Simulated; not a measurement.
System: Al vacancy in ZrAl3 (Pm-3m) (neutral cell). The step: one Zr neighbour of the other sublattice jumps into the vacancy and becomes an antisite; the atom moves 2.71 Å along (0.00, 0.47, 0.47) of the unit cell; from a vacant Al site with 12 nearest neighbours to a vacant Zr site with 12 nearest neighbours, Zr on the Al site 2.90 Å away; the moving atom starts with neighbours 4 Al at 2.87, 5 Al at 2.89, 2 Al at 2.90 Å and ends with 4 Al at 2.83, 4 Al at 2.96; 2 Zr at 3.01, Zr at 3.16 Å. DFT values are from the program (plane-wave PAW, 420 eV unless said) in a cell of 32 host sites, spin-restricted, static, with no finite-size correction. The host's phase is taken as given; its stability against other phases was not computed. Forms of the defect that were not tried may lie lower. The 2×2×2 mesh is not converged for this metal: going to 4×4×4 moves the PBE barrier by more than the change of functional does, so the r2SCAN barrier compares only with PBE on the 2×2×2 mesh. For the PBE band: the saddle point's order was not checked, and it lies on a symmetry element of the cell, where a band can be held.

```json
[
 {"Level": "CHGNet universal potential (has no charge state), its own band", "Forward barrier (eV)": "0.81", "Cost of the band or of the saddle's single point": "-"},
 {"Level": "PBE, a 2×2×2 k-point mesh shifted by half a step, band relaxed", "Forward barrier (eV)": "1.92", "Cost of the band or of the saddle's single point": "about 11 core-minutes (a rough figure)"},
 {"Level": "PBE, a 4×4×4 k-point mesh shifted by half a step, same geometries", "Forward barrier (eV)": "2.15", "Cost of the band or of the saddle's single point": "about 2.4 core-minutes (a rough figure)"},
 {"Level": "r2SCAN at 500 eV, a 2×2×2 k-point mesh shifted by half a step, same geometries", "Forward barrier (eV)": "2.06", "Cost of the band or of the saddle's single point": "very roughly 50 core-seconds"}
]
```

The program is an electronic-structure code.
